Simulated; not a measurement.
Diamond (C, strained to R-3m), the program with PBE, rigid bands: Condition of this run: biaxial stress in (111) of 22 GPa (compression positive) (the target of the relaxation). band gap 4.18 eV, N_c = 5.96e19 cm⁻³ and N_v = 2.41e19 cm⁻³ at 300 K, direction-averaged conductivity masses of 0.409 mₑ (electrons) and 0.466 mₑ (holes). Take k_BT = 0.02585 eV.

Q: What built-in voltage has an abrupt junction with N_A = 1e16 and N_D = 1e17 cm⁻³, all dopants ionised?

A: V_bi = E_g/e − (k_BT/e) ln(N_c N_v/(N_A N_D)) = 4.18 − 0.02585 × 14.18 = 3.81 V. It follows the computed gap one for one.

Q: Find the intrinsic carrier density and the intrinsic Fermi level.

A: n_i = √(N_c N_v) exp(−E_g/2k_BT) = 3.79e19 × exp(−80.84) = 2.9e-16 cm⁻³. The level lies (k_BT/2) ln(N_v/N_c) = -12 meV from mid-gap (positive towards the conduction band). Each 0.1 eV added to the gap lowers n_i by a factor of 6.9.

Q: What thermal injection velocity √(2k_BT/πm) limits a ballistic channel?

A: 8.41e6 cm/s for electrons and 7.88e6 cm/s for holes, a ratio of √(m_h/m_e) = 1.07, for dilute carriers.

Rigid, parabolic bands with the computed gap; masses take one relaxation time for all states. PBE underestimates the gap, so the real n_i is far lower and the real V_bi higher. Under this stress the masses, and so the injection velocities, depend on direction. Spin-orbit coupling is left out. Geometry: cell and atoms relaxed with PBEsol.
